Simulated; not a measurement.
CrN (R-3m, No. 166, 4 atoms in the cell; start mp-1232560) was calculated with r²SCAN+rVV10 (plane waves, PAW).

Settings: plane-wave cutoff 560 eV, 22×22×22 k mesh, Fermi–Dirac smearing 0.05 eV, antiferromagnetic order (the two Cr atoms of the cell with opposite moments), scalar-relativistic PAW data made under PBE.

Cell (relaxed at this level):

```xyz
4
Lattice="1.4894 0.8599 4.6081 -1.4894 0.8599 4.6081 0.0000 -1.7198 4.6081" Properties=species:S:1:pos:R:3 pbc="T T T"
Cr     0.0000     0.0000     6.9121
Cr     0.0000     0.0000     0.0000
N      0.0000     0.0000    10.3681
N      0.0000     0.0000     3.4560
```

Estimate the band gap, smallest direct gap on the k points sampled and Γ–Γ gap that the calculation returns.


band gap: 0.29 eV (indirect)
smallest direct gap on the k points sampled: 0.63 eV
Γ–Γ gap: 1.13 eV

Note: the magnetic order was assumed, not searched for or taken from measurement.

Computed values are for the static lattice.

The result took very roughly 9 core-minutes.

A start named mp-… is a Materials Project structure, which need not be a measured phase.
